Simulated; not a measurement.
**Li2Se: response to strain**

The parent structure is Li$_{2}$Se in the anti-fluorite structure (space group Fm-3m, No. 225; a = 6.006 Å). Axes: x, y, z lie along the cube axes.

Strains are applied to the cell and any free atomic positions relax; under biaxial strain the out-of-plane vector relaxes too.

The values are results of an electronic-structure code, PBE, PAW, cutoff 420 eV, no spin-orbit coupling, not measurements.

| change | band gap | electron mass | volume per atom |
|---|---|---|---|
| base | 2.98 eV | 0.63 mₑ along k, 0.32 mₑ across (at X) | 18.06 Å³ |
| biaxial strain −2.50 %, plane normal [111], relaxed out of plane | 2.89 eV | 0.62 mₑ along k, 0.31 mₑ across (at X) | 17.36 Å³ |
| biaxial strain −2.08 %, plane normal [111], relaxed out of plane | 2.91 eV | 0.62 mₑ along k, 0.31 mₑ across (at X) | 17.47 Å³ |
| biaxial strain −1.25 %, plane normal [111], relaxed out of plane | 2.94 eV | 0.62 mₑ along k, 0.31 mₑ across (at X) | 17.71 Å³ |
| biaxial strain −0.83 %, plane normal [111], relaxed out of plane | 2.95 eV | 0.62 mₑ along k, 0.31 mₑ across (at X) | 17.82 Å³ |
| biaxial strain −0.42 %, plane normal [111], relaxed out of plane | 2.97 eV | 0.63 mₑ along k, 0.31 mₑ across (at X) | 17.94 Å³ |
| biaxial strain +0.42 %, plane normal [111], relaxed out of plane | 2.97 eV | 0.63 mₑ along k, 0.32 mₑ across (at X) | 18.17 Å³ |
| biaxial strain +0.83 %, plane normal [111], relaxed out of plane | 2.96 eV | 0.63 mₑ along k, 0.32 mₑ across (at X) | 18.29 Å³ |
| biaxial strain +1.25 %, plane normal [111], relaxed out of plane | 2.95 eV | 0.63 mₑ along k, 0.32 mₑ across (at X) | 18.41 Å³ |
| biaxial strain +1.67 %, plane normal [111], relaxed out of plane | 2.94 eV | 0.64 mₑ along k, 0.32 mₑ across (at X) | 18.53 Å³ |

Effective masses come from finite differences of ±0.01 Å⁻¹. Along k means along the line from Γ to the band edge. No phonon test of stability was made.
